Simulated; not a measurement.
Calculation: PBE (plane waves to 420 eV, PAW).

Electrostatic potential energy of an electron, averaged over planes parallel to the surface, in eV from the highest filled level, for the (100) surface of silicon, 2 pairs of surface atoms bonded, Ge on one of 4 atoms of the third shell, no caps (bottom of the slab: built like the top, H on every dangling bond, free):

| z (Å) | V (eV) |
|---|---|
| 3.95 | 4.63 |
| 4.24 | 4.63 |
| 4.52 | 4.63 |
| 4.80 | 4.63 |
| 5.08 | 4.63 |
| 5.37 | 4.63 |
| 5.65 | 4.63 |
| 5.93 | 4.63 |
| 6.21 | 4.63 |
| 6.50 | 4.62 |
| 6.78 | 4.61 |
| 7.06 | 4.59 |
| 7.34 | 4.53 |
| 7.63 | 4.38 |
| 7.91 | 4.05 |
| 8.19 | 3.01 |
| 8.47 | 2.29 |
| 8.75 | 2.45 |
| 9.04 | 1.07 |
| 9.32 | -2.04 |
| 9.60 | -4.81 |
| 9.88 | -5.79 |
| 10.17 | -5.18 |
| 10.45 | -4.80 |
| 10.73 | -5.62 |
| 11.01 | -6.15 |
| 11.30 | -5.25 |
| 11.58 | -3.69 |
| 11.86 | -3.63 |
| 12.14 | -5.05 |
| 12.43 | -5.63 |
| 12.71 | -4.75 |
| 12.99 | -3.48 |
| 13.27 | -3.98 |
| 13.56 | -5.40 |
| 13.84 | -5.73 |
| 14.12 | -4.57 |
| 14.40 | -3.31 |
| 14.69 | -4.16 |
| 14.97 | -5.58 |
| 15.25 | -5.68 |
| 15.53 | -4.35 |
| 15.81 | -3.27 |
| 16.10 | -4.40 |
| 16.38 | -5.71 |
| 16.66 | -5.57 |
| 16.94 | -4.14 |
| 17.23 | -3.34 |
| 17.51 | -4.59 |
| 17.79 | -5.69 |
| 18.07 | -5.31 |
| 18.36 | -3.93 |
| 18.64 | -3.30 |
| 18.92 | -4.37 |
| 19.20 | -5.27 |
| 19.49 | -4.84 |
| 19.77 | -3.52 |
| 20.05 | -3.24 |
| 20.33 | -5.08 |
| 20.62 | -6.97 |
| 20.90 | -7.74 |
| 21.18 | -6.79 |
| 21.46 | -5.20 |
| 21.75 | -4.22 |
| 22.03 | -2.81 |
| 22.31 | -1.05 |
| 22.59 | 1.00 |
| 22.88 | 2.89 |
| 23.16 | 3.94 |
| 23.44 | 4.48 |
| 23.72 | 4.75 |
| 24.00 | 4.89 |
| 24.29 | 4.95 |
| 24.57 | 4.99 |
| 24.85 | 5.00 |
| 25.13 | 5.01 |
| 25.42 | 5.01 |
| 25.70 | 5.01 |
| 25.98 | 5.02 |
| 26.26 | 5.02 |
| 26.55 | 5.02 |

Model: 44-atom slab, 14.0 Å thick at the start with caps and adatoms, 4x4x1 mesh, Fermi-Dirac 0.025 eV, dipole correction, 8 atoms held, the rest relaxed; start symmetry kept, larger cells not searched; no spin, no spin-orbit, no U. In PBE it lies 0.10 eV a 1x1 cell over the lowest computed structure of the same composition (2 pairs of surface atoms bonded, Ge on one of 4 surface atoms, no caps).

### Question
The surface cell has an area of 59.84 Å². What dipole along the normal does the step between the two vacuum levels imply?

### Answer
the top vacuum level lies 0.39 eV above the bottom one; p = −ε₀ A ΔV (ε₀ = 0.005526 e/(V·Å)) gives -0.13 e·Å a cell.
